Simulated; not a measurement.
**Worked example: self-consistent single point of InHO2 (Pnnm, 8 atoms in the cell) in the unnamed code**

Method of the run: HSE06, default PAW files made with PBE (plane waves; the unnamed code).

The input file:

Unnamed-code input:
```yaml
crystal:
  lattice:
    - [4.510358, 0.000000, 0.000000]
    - [0.000000, 5.264738, 0.000000]
    - [0.000000, 0.000000, 3.278644]
  atoms:
    - { symbol: In, position: [0.500000, 0.500000, 0.500000] }
    - { symbol: In, position: [0.000000, 0.000000, 0.000000] }
    - { symbol: H, position: [0.500000, 0.000000, 0.500000] }
    - { symbol: H, position: [0.000000, 0.500000, 0.000000] }
    - { symbol: O, position: [0.279660, 0.869370, 0.500000] }
    - { symbol: O, position: [0.720340, 0.130630, 0.500000] }
    - { symbol: O, position: [0.779660, 0.630630, 0.000000] }
    - { symbol: O, position: [0.220340, 0.369370, 0.000000] }
basis:
  ecutwfc: 420.0
kpoints:
  mp_grid:
    grid: [3, 3, 5]
hamiltonian:
  xc: hse06
  pseudopotentials:
    kind: paw
scf:
  occupations:
    method: fixed
output:
  forces: true
  eigenvalues: true
  stress: true
```

Log, with long lists cut:

```
WARN output.stress: scf.convergence.dr2_threshold = 1e-7 eV (the SCF's general default) is looser than the 8e-10 eV advised for a printed stress (1e-10 eV for …
WARN output.stress: scf.exx.energy_threshold = 1e-6 eV is looser than the 8e-8 eV advised for a stress under a hybrid functional (1e-8 eV for each atom of the …
WARN dft: RAYON_NUM_THREADS=1 ignored (pool sized by the plan → 1); use --threads N
Pseudopotentials: kind: paw
Pseudopotential: In, paw, valence charge 13
Pseudopotential: H, paw, valence charge 1
Pseudopotential: O, paw, valence charge 6
davidson cushion auto → on  (no smearing: the cushion is to keep the highest requested band from converging to the state above it …
Crystal: 8 atoms, lattice volume = 77.854 Å³
Basis set: ecut = 420 eV, 1525 PW (Γ), exchange–correlation on 64×72×48 points (8 copies of the dense FFT grid, shifted against one another)
Bands: 34, of which v1, the nominal top of the filled ones, is band 26 counted from 1 (25 counted from 0)
Symmetry: 8 space group operations
Space group: Pnnm (ITA 58), of the structure as read, at distance tolerance 4.3e-5 Å
k-points: 12 of 45
PAW frozen core: In, regenerated for the run's functional, and the local potential with it
PAW frozen core: O, regenerated for the run's functional, and the local potential with it
Initial density: superposition of atomic densities (neutral atoms: chi_scale 0, normalization atom), corrected by the library's trained network
Initial wavefunctions: pseudopotential atomic-orbital guess
Eigensolver: davidson
Functional: x = pbe(κ = 0.804, μ = 0.2195149727645171), c = pbe(β = 0.06672455060314922), warm-up for x = pbe(κ = 0.804, μ = 0.2195149727645171) + 0.25 (exact − pbe) at short range (hse, ω = 0.20786987370883472 Å⁻¹), c = pbe(β = [...]
   [... inner SCF lines left out ...]
SCF 1 stopped early in 2 iterations: F = -13498.077876 eV  dr2 = 1.61e-4
Functional: x = pbe(κ = 0.804, μ = 0.2195149727645171) + 0.25 (exact − pbe) at short range (hse, ω = 0.20786987370883472 Å⁻¹), c = pbe(β = 0.06672455060314922); HSE06 as pw.x's `hse` composes it (authors' and Libxc's form: `xc: wpbeh`)
Exchange kernel: α = 0.2500, screened, ω = 0.2079 Å⁻¹, Wigner–Seitz truncation, v(0) = 1026.8502 eV·Å³, q-mesh 3×3×5, nearest image of the exchange supercell L = 13.53 Å, pair-density grid 24×30×18, without the augmentation charges, whose exchange [...]
SCF 2 stopped early in 6 iterations: F = -13505.216304 eV  dr2 = 1.17e-6
hybrid outer 1: dexx = +2.667e-2 eV, tail = 4.90e-5 eV
Exchange kernel: α = 0.2500, screened, ω = 0.2079 Å⁻¹, Wigner–Seitz truncation, v(0) = 1026.8502 eV·Å³, q-mesh 3×3×5, nearest image of the exchange supercell L = 13.53 Å, pair-density grid 24×30×18, without the augmentation charges, whose exchange [...]
SCF 3 converged in 5 iterations: F = -13505.215601 eV  dr2 = 8.59e-10
hybrid outer 2: dexx = +6.042e-7 eV, tail = 1.02e-8 eV, Δε = 3.29e-3 eV (about 5.87e-5 eV left of the loop's levels), ΔF = 5.79e-3 eV/Å (tail 6.28e-4)
hybrid SCF converged: 2 outer / 11 inner (+2 warm-up), last move |dexx| = 6.04e-7 eV, tail = 1.02e-8 eV
Stability not checked (fock_operator)
Free energy (F): -13505.215601 eV
Frozen-core exchange: fock
Harris-Foulkes:  -13505.215601 eV  (|F-HF|=7.28e-12)
Internal energy: -13505.215601 eV  (E = F + TS)
E sigma→0 (E₀):  -13505.215601 eV
Fermi energy:    6.565264 eV
--- Per-component energies (eV) ---
  E_band       = -129.363984
  E_kinetic    = 1226.183878
  E_local      = -3358.553262  (includes V_loc(G=0)·N_el)
  E_nonlocal   = 934.985812
  E_hartree    = 1270.906876
  E_xc         = -590.613723
  E_vxc        = -474.426539  (∫ρ·V_xc dr)
  E_exx        = -147.012571  (= α·E_x^exact, valence–valence)
  E_paw        = -8970.711958  (= ΣΔE_a)
  E_vpaw       = -705.349774  (= ΣTr[D̂ρ^β])
  E_aug_tail   = 0.008013  (compensation charges beyond the density's cutoff)
  E_ewald      = -3871.324482
  E_core_change = 0.915818  (= ΣΔE_core)
  E_smearing   = -0.000000  (= −TS)
  E_closure    = 0.000000  (closes the sum)
  Σ components = -13505.215601   (vs F -13505.215601, Δ=0.00e0)
--- Forces (eV/Å), atoms counted from 1 ---
  atom   1  In     0.00000000     0.00000000     0.00000000
  atom   2  In    -0.00000000    -0.00000000     0.00000000
  atom   3  H      0.00000000     0.00000000     0.00000000
  atom   4  H     -0.00000000     0.00000000     0.00000000
  atom   5  O      0.06641794     0.06786184     0.00000000
  atom   6  O     -0.06641794    -0.06786184     0.00000000
  atom   7  O      0.06641794    -0.06786184     0.00000000
  atom   8  O     -0.06641794     0.06786184     0.00000000
  max |Σ_I F_I| component: 0.00e0 eV/Å
--- Stress (GPa, compression-positive) ---
       -0.328642       0.000000       0.000000
        0.000000       0.019525       0.000000
        0.000000       0.000000       0.392720
  P = ⅓ Tr σ = 0.0279 GPa (0.279 kbar)
  The stress holds the Pulay correction. Without it, at fixed plane waves, as pw.x and ABINIT print it: P = -0.5434 GPa
--- Band table (eV; the first three rows and the last of 12) ---
  k-point 0: bands = ["-13.4559", "-12.7376", "-11.1207", "-11.0476", "-6.9660", "-6.7016", "-6.6800", "-6.6621", "-6.6237", "-6.4362", "-6.3282", "-6.3170", "-6.2721", "-5.7105", "0.1791", "1.1703", "2.0145", "2.6415", "3.9232", "4.1036", "5.3872", [...]
  k-point 1: bands = ["-13.2626", "-12.6670", "-11.2570", "-11.2052", "-6.8344", "-6.6079", "-6.5453", "-6.4531", "-6.4344", "-6.4134", "-6.3392", "-6.2834", "-6.2689", "-5.8495", "0.3309", "1.0609", "1.7010", "3.0675", "3.9308", "4.1000", "4.1226", [...]
  k-point 2: bands = ["-12.8580", "-12.6203", "-11.4517", "-11.4354", "-6.6118", "-6.5037", "-6.4808", "-6.4773", "-6.4194", "-6.3780", "-6.2906", "-6.1201", "-5.8434", "-5.8214", "0.7129", "0.8437", "1.3944", "2.3721", "3.7845", "3.8531", "4.3284", [...]
  k-point 11: bands = ["-12.7256", "-12.6645", "-11.4609", "-11.4328", "-6.6724", "-6.5667", "-6.5153", "-6.4152", "-6.3874", "-6.3552", "-6.2846", "-6.2404", "-6.0343", "-5.7440", "0.7452", "1.0016", "1.5965", "1.9822", "3.2312", "3.7048", [...]
```

The run converged, with 13 iterations in all over 3 SCF loops.

The starting cell comes from a database of computed structures (which also holds hypothetical and non-ambient phases and stackings), without a prior relaxation at this level. Each H is held by symmetry midway between two O atoms (a centred hydrogen bond), so its zero force doesn't show that this site is a minimum; an off-centre H wasn't tried. Its lattice was rescaled by a random factor within 2.5 % of one. The unnamed code's pressure includes its estimate of the finite-basis (Pulay) stress. Without the estimate this run gives -0.54 GPa.

Cost on one core of a shared machine: roughly 60 s.
